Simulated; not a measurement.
Start of a relaxation of zinc blende GaP, (110) cell, strained to Ge (held in plane at the lattice of Ge) (the substrate's cell is 0.3 % off cubic on its mesh, so the two in-plane strains differ):

```yaml
crystal:
  lattice:
    - [4.07765, 0.00000, 0.00000]
    - [0.00000, 5.75065, 0.00000]
    - [0.00000, 0.00000, 3.77678]
  atoms:
    - { symbol: Ga, position: [0.00000, 0.00000, 0.00000] }
    - { symbol: P, position: [0.50000, 0.25000, 0.00000] }
    - { symbol: Ga, position: [0.50000, 0.50000, 0.50000] }
    - { symbol: P, position: [0.00000, 0.75000, 0.50000] }
```

All values below come from PBE (plane waves to 420 eV, PAW). No spin–orbit coupling. Its k-point mesh 8×6×8, Fermi–Dirac width 0.01 eV.

Held fixed: cell quantities a, b, angles; free forces relaxed under 0.01 eV/Å.

Problem. What does it relax into, and how much energy is released?

Solution. The energy falls by 0.021 eV, and the end has space group Imm2, which the start had and the run cannot lower.

```yaml
crystal:
  lattice:
    - [4.07765, 0.00000, 0.00000]
    - [0.00000, 5.75065, 0.00000]
    - [0.00000, 0.00000, 3.82421]
  atoms:
    - { symbol: Ga, position: [0.00000, 0.00298, 0.00000] }
    - { symbol: P, position: [0.50000, 0.24702, 0.00000] }
    - { symbol: Ga, position: [0.50000, 0.50298, 0.50000] }
    - { symbol: P, position: [0.00000, 0.74702, 0.50000] }
```
